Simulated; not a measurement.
Starting geometry of a relaxation of a model of amorphous Ta20O54 on rock-salt TiN (001), as an ab initio quench left it, thermal displacements included (the thermostat lags, so the frame can be far hotter than the set 300 K). It is a model cell: composition and starting density were chosen by hand.

```
CELL_PARAMETERS angstrom
      9.00900     0.00000     0.00000
      0.00000     9.00900     0.00000
      0.00000     0.00000    21.59457
ATOMIC_POSITIONS crystal
  N  0.13080 0.19658 0.03360
  N  0.13252 0.52213 0.03284
  N  0.13797 0.86190 0.03342
  N  0.46506 0.18207 0.02789
  N  0.47020 0.52508 0.03660
  N  0.46677 0.85513 0.03382
  N  0.80654 0.18125 0.02966
  N  0.81241 0.52687 0.02901
  N  0.81242 0.86411 0.03457
  N  0.96428 0.02023 0.13473
  N  0.99136 0.36152 0.12657
  N  0.97976 0.68758 0.13121
  N  0.31970 0.02558 0.12481
  N  0.30963 0.34616 0.12734
  N  0.29815 0.69709 0.12999
  N  0.64002 0.01216 0.13011
  N  0.65207 0.35057 0.13066
  N  0.64970 0.68675 0.12556
  N  0.13844 0.18285 0.22935
  N  0.13329 0.52652 0.23281
  N  0.14997 0.84463 0.23108
  N  0.47546 0.19590 0.23291
  N  0.48473 0.52056 0.23362
  N  0.47140 0.85398 0.22821
  N  0.80513 0.18678 0.23188
  N  0.81229 0.51955 0.23449
  N  0.79075 0.85495 0.23293
  N  0.97587 0.00606 0.33215
  N  0.97720 0.35219 0.32245
  N  0.95653 0.68069 0.32880
  N  0.31104 0.03243 0.31968
  N  0.32129 0.36041 0.31774
  N  0.29763 0.69405 0.32849
  N  0.64958 0.02060 0.32779
  N  0.63268 0.35273 0.32138
  N  0.63375 0.69348 0.32687
  Ti 0.97970 0.01532 0.03588
  Ti 0.96360 0.35893 0.02768
  Ti 0.97287 0.69645 0.02889
  Ti 0.30068 0.02439 0.03079
  Ti 0.31771 0.35485 0.03267
  Ti 0.30711 0.70008 0.03461
  Ti 0.65426 0.01371 0.03488
  Ti 0.65137 0.35994 0.03221
  Ti 0.64106 0.68013 0.01893
  Ti 0.14304 0.18863 0.13225
  Ti 0.15360 0.52643 0.13252
  Ti 0.13538 0.84923 0.13371
  Ti 0.48720 0.19773 0.12956
  Ti 0.49546 0.50868 0.13237
  Ti 0.47019 0.85643 0.12971
  Ti 0.80078 0.18623 0.12703
  Ti 0.81531 0.51575 0.12798
  Ti 0.80169 0.85792 0.13334
  Ti 0.98460 0.00396 0.23234
  Ti 0.97425 0.35812 0.23067
  Ti 0.95877 0.69081 0.22909
  Ti 0.31191 0.02807 0.23429
  Ti 0.31077 0.36464 0.22332
  Ti 0.29682 0.67247 0.23670
  Ti 0.66457 0.01020 0.23084
  Ti 0.65037 0.35230 0.22805
  Ti 0.62854 0.67501 0.22942
  Ti 0.14854 0.18092 0.32611
  Ti 0.14731 0.51316 0.32788
  Ti 0.12527 0.83381 0.32434
  Ti 0.47403 0.21387 0.32995
  Ti 0.47389 0.54123 0.34327
  Ti 0.47265 0.86941 0.32676
  Ti 0.81567 0.18580 0.33126
  Ti 0.80263 0.53272 0.33256
  Ti 0.81153 0.85885 0.34329
  Ta 0.70928 0.97887 0.83258
  Ta 0.31383 0.88435 0.79617
  Ta 0.62960 0.04995 0.43386
  Ta 0.97484 0.05313 0.60849
  Ta 0.85000 0.72680 0.69918
  Ta 0.99042 0.76852 0.84170
  Ta 0.05924 0.12849 0.76493
  Ta 0.54045 0.29483 0.77785
  Ta 0.15490 0.58201 0.58775
  Ta 0.59498 0.19596 0.60262
  Ta 0.35592 0.91155 0.58386
  Ta 0.46314 0.18354 0.92664
  Ta 0.96335 0.38082 0.45420
  Ta 0.76245 0.48430 0.90256
  Ta 0.32603 0.75905 0.45248
  Ta 0.29521 0.22192 0.49828
  Ta 0.19152 0.50657 0.74644
  Ta 0.16535 0.52479 0.92922
  Ta 0.01260 0.02220 0.45426
  Ta 0.74967 0.55441 0.57482
  O  0.51925 0.97889 0.63157
  O  0.61003 0.07579 0.51792
  O  0.12498 0.48463 0.42036
  O  0.16749 0.70772 0.50885
  O  0.46236 0.21263 0.42972
  O  0.15069 0.87460 0.41624
  O  0.19490 0.84607 0.86395
  O  0.80935 0.90782 0.42470
  O  0.38241 0.42692 0.76447
  O  0.84176 0.15722 0.42636
  O  0.30176 0.35896 0.93989
  O  0.62940 0.05345 0.91160
  O  0.49665 0.86591 0.83752
  O  0.62789 0.65467 0.93515
  O  0.60458 0.08752 0.77344
  O  0.88247 0.90037 0.65386
  O  0.04080 0.89168 0.76384
  O  0.00343 0.62765 0.74338
  O  0.18361 0.45529 0.66262
  O  0.87159 0.89801 0.89108
  O  0.94354 0.38915 0.92975
  O  0.27370 0.70552 0.75020
  O  0.96176 0.64266 0.62125
  O  0.12652 0.19416 0.41307
  O  0.27915 0.07713 0.75886
  O  0.00098 0.17998 0.68648
  O  0.44753 0.79524 0.52152
  O  0.18085 0.00184 0.61995
  O  0.29061 0.72607 0.61724
  O  0.80287 0.46388 0.41834
  O  0.11563 0.33060 0.78350
  O  0.97047 0.94086 0.52996
  O  0.61948 0.39456 0.56183
  O  0.30287 0.67552 0.95018
  O  0.87593 0.10873 0.80926
  O  0.99211 0.68468 0.93427
  O  0.04830 0.19742 0.51467
  O  0.92799 0.47785 0.53172
  O  0.12798 0.56747 0.84222
  O  0.40313 0.58249 0.43026
  O  0.79802 0.17324 0.59517
  O  0.67358 0.39266 0.82856
  O  0.58891 0.27172 0.68612
  O  0.83728 0.59724 0.84011
  O  0.69883 0.60517 0.66177
  O  0.38586 0.20239 0.57358
  O  0.61714 0.35574 0.94294
  O  0.23159 0.40972 0.53023
  O  0.47832 0.89123 0.41510
  O  0.70686 0.68838 0.51916
  O  0.41650 0.19974 0.84499
  O  0.29861 0.06868 0.94790
  O  0.26652 0.01012 0.49928
  O  0.77567 0.81846 0.77844
```

All values below come from PBE, scalar-relativistic without spin-orbit coupling (plane waves to 420 eV, PAW). Sampling: a 2×2×1 Γ-centred mesh; Fermi-Dirac width 0.1 eV; no spin polarisation. The cell may change along c alone.

Cut-offs for bonds: N-N 1.70 Å, N-Ti 2.52 Å, N-Ta 2.65 Å, N-O 1.64 Å, Ti-Ti 3.12 Å, Ti-Ta 3.12 Å, Ti-O 2.49 Å, Ta-Ta 3.12 Å, Ta-O 2.70 Å, O-O 1.58 Å. Two cations that share two anions don't count as bonded, nor two that share one unless they lie closer than Ti-Ti 3.04 Å, Ti-Ta 3.04 Å, Ta-Ta 3.04 Å.

### Question
What does the relaxation do?

### Answer
The energy falls by 78 meV/atom in 27 steps, and the largest force component goes from 3.17 to 0.026 eV/Å. Self-consistency was reached. The volume changes by +1.5 %, to 1779.8 Å³ (the energy change holds a step of up to some meV/atom where a fresh plane-wave basis is taken at the new cell). Stress components of up to 2.7 GPa stay. Mean coordination at one set of cut-offs (metal atoms count anions alone where O, N, F or Cl are present; crystal and film together): N 5.58 to 5.61, Ti 5.94 to 5.94, Ta 5.90 to 5.75, O 2.43 to 2.35.

### Question
How do the atoms move (Å, apart from the cell's own change and a common shift)?

### Answer

```tsv
atom	dx	dy	dz
O130	-0.02	-0.52	-0.24
O129	0.24	-0.42	0.22
O115	0.24	-0.38	-0.23
O122	-0.02	0.41	-0.10
O145	0.29	-0.29	0.06
O146	-0.23	-0.05	-0.34
O118	0.15	-0.34	-0.15
O143	0.06	0.38	0.02
Ta92	0.30	-0.24	0.03
O112	-0.02	-0.14	-0.34
Ta85	-0.10	0.04	-0.35
Ti72	-0.07	0.04	-0.36
O106	0.33	-0.02	0.11
Ti61	-0.28	0.21	-0.06
O142	0.21	-0.14	0.24
O117	-0.12	-0.25	0.19
O124	-0.20	-0.23	-0.13
O108	0.14	-0.22	-0.21
Ta81	0.27	-0.18	-0.02
O138	0.12	-0.29	-0.05
Ti50	-0.22	0.22	0.01
O96	0.13	-0.27	0.05
N28	-0.06	0.25	-0.17
Ti66	0.08	0.29	-0.01
Ti60	0.05	0.23	-0.19
O144	0.23	-0.19	-0.06
O102	-0.14	0.27	-0.03
Ti55	-0.14	0.24	-0.10
Ta76	0.14	-0.18	-0.20
O95	-0.12	0.23	-0.13
O119	0.10	-0.26	0.06
O137	0.26	-0.08	-0.01
O120	0.09	-0.25	-0.07
O132	0.19	0.01	-0.20
Ti70	-0.13	0.14	-0.18
N32	-0.19	0.08	0.15
O113	0.11	-0.04	0.22
O133	0.12	-0.17	0.13
O111	0.24	-0.02	0.07
Ta91	-0.20	-0.12	-0.09
N34	-0.15	0.19	-0.01
O101	0.21	0.09	-0.06
Ti65	-0.14	0.19	0.03
Ti62	-0.18	0.16	0.01
N30	0.07	0.18	-0.12
O125	0.07	-0.15	0.16
N21	-0.14	0.18	-0.04
O121	0.18	-0.13	0.02
Ta74	0.06	-0.16	0.15
O140	0.18	-0.13	0.04
O131	0.18	-0.11	0.07
O94	0.17	-0.14	-0.02
N11	-0.21	0.02	0.08
Ti52	0.02	0.13	0.18
Ti53	-0.13	0.15	0.10
O105	0.14	-0.16	-0.05
N14	-0.07	0.17	0.10
Ta78	0.07	-0.15	-0.13
N23	-0.17	0.12	-0.05
O128	-0.02	-0.14	0.15
Ti63	0.04	0.21	-0.01
Ti49	-0.20	-0.01	0.07
N7	-0.03	0.09	0.18
N17	-0.16	0.12	0.03
Ti37	-0.08	0.12	0.13
O123	-0.01	-0.15	-0.12
Ti41	-0.14	0.02	0.13
O97	-0.11	-0.16	0.02
N13	-0.15	0.04	0.11
O134	0.15	-0.08	0.08
N18	-0.13	0.09	0.11
Ta82	0.10	-0.07	0.15
Ta86	0.14	0.06	0.12
Ta83	0.18	-0.04	0.03
N8	-0.09	0.00	0.17
Ti43	-0.11	0.09	0.12
O127	-0.08	-0.01	-0.17
N26	-0.11	0.12	-0.09
Ti47	-0.18	0.03	-0.03
Ta88	-0.07	-0.17	0.00
O114	0.17	-0.02	0.07
Ti44	-0.13	0.04	0.12
N35	-0.05	0.15	0.08
N4	0.07	0.10	0.13
Ti58	-0.10	0.05	-0.13
Ta79	-0.07	-0.13	-0.09
Ti64	-0.09	0.14	-0.02
Ta80	0.16	0.04	-0.01
N29	-0.11	0.10	0.06
N16	-0.03	0.16	0.02
Ta89	0.11	-0.10	0.06
N19	-0.04	0.15	0.03
O116	-0.04	0.02	0.15
Ti71	-0.11	0.05	-0.10
Ta73	-0.09	-0.11	-0.04
O110	0.03	-0.15	-0.01
O98	-0.15	-0.02	0.02
O107	-0.14	0.02	0.06
Ti67	-0.12	-0.02	-0.08
Ta87	0.04	-0.05	0.13
O104	-0.02	0.09	-0.11
O93	0.14	-0.01	0.03
Ti38	0.00	-0.05	0.13
Ti45	-0.03	0.11	0.09
O100	-0.04	0.03	-0.13
Ta84	0.01	0.14	-0.01
O103	-0.05	-0.02	0.13
N27	0.08	0.10	-0.04
Ti68	-0.11	-0.01	-0.08
O136	0.13	-0.03	0.02
N33	-0.01	0.09	-0.09
N12	-0.09	0.08	-0.05
O109	-0.07	-0.08	0.07
N25	-0.04	0.12	-0.02
Ti59	-0.08	0.03	0.09
N31	-0.10	0.03	0.07
N24	-0.03	0.11	0.02
Ti56	-0.06	0.08	-0.05
Ti48	0.02	0.11	-0.01
N10	0.03	0.08	-0.07
O99	-0.09	-0.04	0.06
Ti51	-0.01	0.04	0.09
O139	0.07	-0.02	0.08
N1	0.02	-0.04	0.09
O126	0.00	-0.09	-0.05
Ti57	0.06	0.06	-0.04
Ti46	-0.05	0.07	0.04
N6	0.07	0.04	0.05
N22	-0.08	0.04	-0.04
Ti69	-0.05	0.02	-0.08
Ta77	0.08	-0.02	0.03
O135	0.08	0.02	0.03
N20	0.00	0.06	-0.06
N36	-0.01	0.07	-0.05
O141	0.08	-0.02	0.00
N9	-0.08	-0.02	0.01
Ti42	0.06	-0.01	-0.05
Ta75	-0.05	-0.02	0.05
Ti39	-0.04	0.05	0.03
N5	0.02	0.03	0.06
Ta90	-0.05	-0.01	0.04
N3	-0.02	0.02	0.06
Ti40	-0.03	-0.01	-0.05
N2	0.04	0.01	0.02
N15	0.04	-0.02	0.01
Ti54	0.00	-0.01	0.01
```
